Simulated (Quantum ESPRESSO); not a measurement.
**Worked example: self-consistent single point of CuRu3 (I4/mmm, 4 atoms in the cell) in Quantum ESPRESSO**

Level of theory: PBEsol, GBRV 1.5 ultrasoft (PBESOL) pseudopotentials (plane waves; Quantum ESPRESSO).

The input file:

```fortran
&control
    calculation = 'scf',
    prefix = 'pwscf',
    outdir = './tmp',
    pseudo_dir = './',
    tprnfor = .true.,
    tstress = .true.,
/
&system
    ibrav = 7,
    A = 3.73841000,
    C = 7.89256000,
    nat = 4,
    ntyp = 2,
    ecutwfc = 50,
    ecutrho = 400,
    occupations = 'smearing',
    smearing = 'gauss',
    degauss = 0.0073499,
/
&electrons
    conv_thr = 1.0d-9,
    mixing_beta = 0.7,
/
ATOMIC_SPECIES
Cu    63.5460  cu_pbesol_v1.2.uspp.F.UPF
Ru   101.0700  ru_pbesol_v1.2.uspp.F.UPF
ATOMIC_POSITIONS crystal
Cu    0.00000000    0.00000000    0.00000000
Ru   -0.50000000    0.25000000    0.75000000
Ru   -0.50000000    0.75000000    0.25000000
Ru    0.00000000    0.50000000    0.50000000
K_POINTS automatic
8 8 8  0 0 0
```

Output, abridged:

```
     G-vector sticks info
     --------------------
     sticks:   dense  smooth     PW     G-vecs:    dense   smooth      PW
     Sum        1855     927    317                50335    17809    3539

     bravais-lattice index     =            7
     lattice parameter (alat)  =       7.0646  a.u.
     unit-cell volume          =     372.1846 (a.u.)^3
     number of atoms/cell      =            4
     number of atomic types    =            2
     number of electrons       =        67.00
     number of Kohn-Sham states=           41
     kinetic-energy cutoff     =      50.0000  Ry
     charge density cutoff     =     400.0000  Ry
     scf convergence threshold =      1.0E-09
     mixing beta               =       0.7000
     number of iterations used =            8  plain     mixing
     Exchange-correlation= SLA  PW   PSX  PSC
                           (   1   4  10   8   0   0   0)

     crystal axes: (cart. coord. in units of alat)
               a(1) = (   0.500000  -0.500000   1.055604 )
               a(2) = (   0.500000   0.500000   1.055604 )
               a(3) = (  -0.500000  -0.500000   1.055604 )

     reciprocal axes: (cart. coord. in units 2 pi/alat)
               b(1) = (  1.000000 -1.000000  0.000000 )
               b(2) = (  0.000000  1.000000  0.473663 )
               b(3) = ( -1.000000  0.000000  0.473663 )

     ./cu_pbesol_v1.2.uspp.F.UPF
     Pseudo is Ultrasoft + core correction, Zval = 19.0
     Using radial grid of  867 points,  6 beta functions with:
     Q(r) pseudized with  8 coefficients,  rinner =    1.150   1.150   1.150
                                                       1.150   1.150

     ./ru_pbesol_v1.2.uspp.F.UPF
     Pseudo is Ultrasoft + core correction, Zval = 16.0
     Using radial grid of  967 points,  6 beta functions with:
     Q(r) pseudized with  8 coefficients,  rinner =    1.300   1.300   1.300
                                                       1.300   1.300

     atomic species   valence    mass     pseudopotential
     Cu               19.00    63.54600     Cu( 1.00)
     Ru               16.00   101.07000     Ru( 1.00)

     16 Sym. Ops., with inversion, found

   Cartesian axes

     site n.     atom                  positions (alat units)
         1        Cu     tau(   1) = (   0.0000000   0.0000000   0.0000000  )
         2        Ru     tau(   2) = (  -0.5000000   0.0000000   0.5278019  )
         3        Ru     tau(   3) = (   0.0000000   0.5000000   0.5278019  )
         4        Ru     tau(   4) = (   0.0000000   0.0000000   1.0556039  )

     number of k points=    59  Gaussian smearing, width (Ry)=  0.0073
                       cart. coord. in units 2pi/alat
        k(    1) = (   0.0000000   0.0000000   0.0000000), wk =   0.0039062
        k(    2) = (  -0.1250000   0.0000000   0.0592078), wk =   0.0312500
        k(    3) = (  -0.2500000   0.0000000   0.1184156), wk =   0.0312500
   [... 56 lines left out ...]

     Dense  grid:    50335 G-vectors     FFT dimensions: (  60,  60,  60)

     Smooth grid:    17809 G-vectors     FFT dimensions: (  45,  45,  45)

     Initial potential from superposition of free atoms

     starting charge      63.0000, renormalised to      67.0000

     negative rho (up, down):  2.242E-01 0.000E+00

     Self-consistent Calculation

     iteration #  1     ecut=    50.00 Ry     beta= 0.70
     Davidson diagonalization with overlap
     ethr =  1.00E-02,  avg # of iterations =  3.0

     negative rho (up, down):  2.108E-01 0.000E+00

     total energy              =    -956.61868078 Ry
     estimated scf accuracy    <      38.71772478 Ry

     iteration #  2     ecut=    50.00 Ry     beta= 0.70
     Davidson diagonalization with overlap
     ethr =  1.00E-02,  avg # of iterations =  3.0

     negative rho (up, down):  2.188E-01 0.000E+00

     total energy              =    -976.10256439 Ry
     estimated scf accuracy    <     128.24308821 Ry

     iteration #  3     ecut=    50.00 Ry     beta= 0.70
     Davidson diagonalization with overlap
     ethr =  1.00E-02,  avg # of iterations =  4.9

     negative rho (up, down):  2.186E-01 0.000E+00

     total energy              =    -985.81763656 Ry
     estimated scf accuracy    <      24.14006506 Ry

   [... 28 blocks of this kind left out ...]

     iteration # 32     ecut=    50.00 Ry     beta= 0.70
     Davidson diagonalization with overlap
     ethr =  4.49E-10,  avg # of iterations =  1.0

     negative rho (up, down):  2.176E-01 0.000E+00

     total energy              =    -986.15436571 Ry
     estimated scf accuracy    <       0.00000003 Ry

     iteration # 33     ecut=    50.00 Ry     beta= 0.70
     Davidson diagonalization with overlap
     ethr =  3.95E-11,  avg # of iterations =  2.0

     negative rho (up, down):  2.176E-01 0.000E+00

     End of self-consistent calculation

          k = 0.0000 0.0000 0.0000 (  2201 PWs)   bands (ev):

   -91.9339 -52.2382 -52.0925 -52.0424 -49.4726 -49.4726 -49.4420 -22.5214
   -22.4295 -22.4295 -22.1389 -22.1389 -22.0081 -21.8564 -21.8190 -21.8190
    12.4401  14.8487  15.3697  15.4968  16.2739  17.1612  17.1612  17.1660
    17.1660  17.4598  18.1120  18.1120  18.2054  19.4062  20.0519  20.3034
    20.7432  21.6511  21.6511  21.7440  22.6616  23.1867  28.9347  28.9347
    29.4236

          k =-0.1250 0.0000 0.0592 (  2198 PWs)   bands (ev):

   -91.9339 -52.2311 -52.0943 -52.0477 -49.4725 -49.4725 -49.4420 -22.5272
   -22.4125 -22.3932 -22.1606 -22.1387 -21.9871 -21.8731 -21.8395 -21.8373
    12.6967  15.0046  15.5135  15.6226  16.3167  16.7363  16.8172  17.3987
    17.5085  17.5189  18.0989  18.1985  18.2959  19.2958  20.1016  20.3620
    20.5613  20.6096  21.5364  21.5395  22.7869  23.7063  27.2550  28.6085
    28.9410

   [... 57 blocks of this kind left out ...]

     the Fermi energy is    20.5118 ev

!    total energy              =    -986.15436571 Ry
     estimated scf accuracy    <          4.9E-10 Ry
     smearing contrib. (-TS)   =      -0.00192701 Ry
     internal energy E=F+TS    =    -986.15243870 Ry

     The total energy is F=E-TS. E is the sum of the following terms:
     one-electron contribution =    -396.00724629 Ry
     hartree contribution      =     242.74110264 Ry
     xc contribution           =    -115.47707061 Ry
     ewald contribution        =    -717.40922444 Ry

     convergence has been achieved in  33 iterations

     negative rho (up, down):  2.176E-01 0.000E+00

     Forces acting on atoms (cartesian axes, Ry/au):

     atom    1 type  1   force =     0.00000000    0.00000000    0.00000000
   [... zero for the other atoms too ...]

     Total force =     0.000000     Total SCF correction =     0.000000

     negative rho (up, down):  2.176E-01 0.000E+00
          total   stress  (Ry/bohr**3)                   (kbar)     P=     -160.70
  -0.00109213   0.00000000   0.00000000         -160.66        0.00        0.00
   0.00000000  -0.00109213  -0.00000000            0.00     -160.66       -0.00
   0.00000000  -0.00000000  -0.00109307            0.00       -0.00     -160.80

   JOB DONE.
```

The run converged in 33 iterations.

The starting cell comes from a database of computed structures (which also holds hypothetical and non-ambient phases and stackings), without a prior relaxation at this level. Its lattice was rescaled by a random factor within 2.5 % of one. Spin polarisation is off. With a pressure of about -16 GPa the cell is away from its equilibrium volume at this level.

Cost on one core of a shared machine: roughly 4 min.
